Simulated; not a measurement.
## Pressure series in FeO

Consider FeO in the rock salt structure (space group Fm-3m, No. 225; a = 4.246 Å; ferromagnetic).

Cell and atoms are relaxed at each pressure.

The values are results of PBEsol (PAW; 420 eV plane waves; scalar-relativistic without spin-orbit coupling), not measurements.

Notes on the quantities. enthalpy: H = E + PV relative to the base's energy.

```json
[
 {"change": "base", "enthalpy": "–", "volume per atom": "9.57 Å³", "largest site moment": "3.42 μB"},
 {"change": "pressure −2 GPa", "enthalpy": "-0.12 eV/atom", "volume per atom": "9.66 Å³", "largest site moment": "3.42 μB"},
 {"change": "pressure −1 GPa", "enthalpy": "-0.06 eV/atom", "volume per atom": "9.61 Å³", "largest site moment": "3.42 μB"},
 {"change": "pressure 1.8 GPa", "enthalpy": "+0.11 eV/atom", "volume per atom": "9.49 Å³", "largest site moment": "3.41 μB"},
 {"change": "pressure 4.2 GPa", "enthalpy": "+0.25 eV/atom", "volume per atom": "9.38 Å³", "largest site moment": "3.41 μB"},
 {"change": "pressure 9 GPa", "enthalpy": "+0.53 eV/atom", "volume per atom": "[?]", "largest site moment": "3.39 μB"},
 {"change": "pressure 18 GPa", "enthalpy": "+1.03 eV/atom", "volume per atom": "[?]", "largest site moment": "3.30 μB"},
 {"change": "pressure 30 GPa", "enthalpy": "+1.68 eV/atom", "volume per atom": "8.38 Å³", "largest site moment": "3.11 μB"},
 {"change": "pressure 45 GPa", "enthalpy": "+2.44 eV/atom", "volume per atom": "7.93 Å³", "largest site moment": "2.86 μB"},
 {"change": "pressure 60 GPa", "enthalpy": "+3.17 eV/atom", "volume per atom": "7.56 Å³", "largest site moment": "2.63 μB"}
]
```

Q: Some entries are withheld; estimate them.

A: 
- pressure 9 GPa, volume per atom: 9.19 Å³
- pressure 18 GPa, volume per atom: 8.83 Å³

Load acts through the strain it causes; cell and atoms are relaxed under it. Stability against distortions was not tested. No other phases were tried under pressure. No Hubbard U is applied and the magnetic state is the run's own (FeO ferromagnetic); other magnetic orders, which need larger cells, were not tried and can change the gap. In its common phase, real FeO is an antiferromagnetic insulator at low temperature.
